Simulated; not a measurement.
Reference: BeO (P6_3mc), PBEsol, rigid bands (plane waves, PAW, scalar-relativistic); axes and stresses refer to this cell.

```yaml
crystal:
  lattice:
    - [2.69284, 0.00000, 0.00000]
    - [-1.34642, 2.33207, 0.00000]
    - [0.00000, 0.00000, 4.37281]
  atoms:
    - { symbol: Be, position: [0.33333, 0.66667, 0.99990] }
    - { symbol: Be, position: [0.66667, 0.33333, 0.49990] }
    - { symbol: O, position: [0.33333, 0.66667, 0.37760] }
    - { symbol: O, position: [0.66667, 0.33333, 0.87760] }
```

electron mass along x: 0.63 mₑ
band gap: 7.51 eV
electron conductivity mass: 0.61 mₑ

Change: functional PBE, cell relaxed with it. What happens to electron mass along x, band gap, electron conductivity mass?

electron mass along x moves little, to 0.62 mₑ; band gap moves little, to 7.45 eV; electron conductivity mass moves little, to 0.60 mₑ.

Change: functional r2SCAN on the same cell. What happens to electron mass along x, band gap, electron conductivity mass?

electron mass along x moves little, to 0.63 mₑ; band gap grows to 8.53 eV; electron conductivity mass moves little, to 0.60 mₑ.

Masses are for dilute carriers at 300 K, harmonic means over directions unless an axis is named. Spin-orbit coupling is left out unless a row names it.
